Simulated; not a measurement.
Base system: MoC (space group P6_3/mmc, No. 194; a cell from a computed database, its experimental status unchecked).

```yaml
crystal:
  lattice:
    - [2.98424, 0.00000, 0.00000]
    - [-1.49212, 2.58443, 0.00000]
    - [0.00000, 0.00000, 10.63278]
  atoms:
    - { symbol: Mo, position: [0.66667, 0.33333, 0.88009] }
    - { symbol: Mo, position: [0.33333, 0.66667, 0.11991] }
    - { symbol: Mo, position: [0.33333, 0.66667, 0.38009] }
    - { symbol: Mo, position: [0.66667, 0.33333, 0.61991] }
    - { symbol: C, position: [0.00000, 0.00000, 0.00000] }
    - { symbol: C, position: [0.00000, 0.00000, 0.50000] }
    - { symbol: C, position: [0.66667, 0.33333, 0.25000] }
    - { symbol: C, position: [0.33333, 0.66667, 0.75000] }
```

All numbers come from plane-wave PAW DFT at the PBEsol level (unnamed code 420 eV), scalar-relativistic without spin-orbit coupling.

Before the change:

```
Quantity    Value
--------  -------
Pressure  0.0 GPa
Band gap     zero
```

Modification: the cell is scaled by 1.0129 in all directions, atoms relaxed at fixed cell.

Problem. What does the calculation give for the pressure after the change?

Solution. The pressure (mean of the normal stresses, compression positive) goes from zero to -12.8 GPa.

Problem. What does the calculation give for the energy relative to the base after the change?

Solution. The energy goes up by 17 meV/atom.

Problem. How does this affect the band gap?

Solution. The band gap stays zero.

The cells carry an imposed strain or load. Stability against distortions was not tested. All final runs are without spin polarisation.
